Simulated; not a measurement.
System: interstitial Li in cubic BaZrO3 (charge state +1). The step: several atoms move together, Li the farthest; the atom moves 3.11 Å along (-0.53, 0.00, -0.52) of the unit cell; the moving atom starts with neighbours Ba at 2.46; O at 1.95, O at 1.97, 2 O at 1.99 Å and ends with Ba at 2.44, Ba at 2.48; O at 1.95, 2 O at 1.96, O at 1.98 Å. DFT values are from the program (plane-wave PAW, 420 eV unless said) in a cell of 60 host sites, spin-restricted, static, with no finite-size correction. The charge state is imposed; whether it is stable for some Fermi level was not computed. Sites that were not tried may lie lower. For the PBE band: the saddle point's order was not checked.

```csv
Level,Forward barrier (eV),Cost of the band or of the saddle's single point
"CHGNet universal potential (has no charge state), its own band",0.74,-
"PBE, the Γ point alone, band relaxed",0.72,about 40 core-minutes (a rough figure)
"PBE, a 2×2×2 k-point mesh shifted by half a step, same geometries",0.86,around 2.3 core-minutes (rough)
"r2SCAN at 500 eV, the Γ point alone, same geometries",0.85,roughly 40 core-seconds
```

The program is a first-principles code.
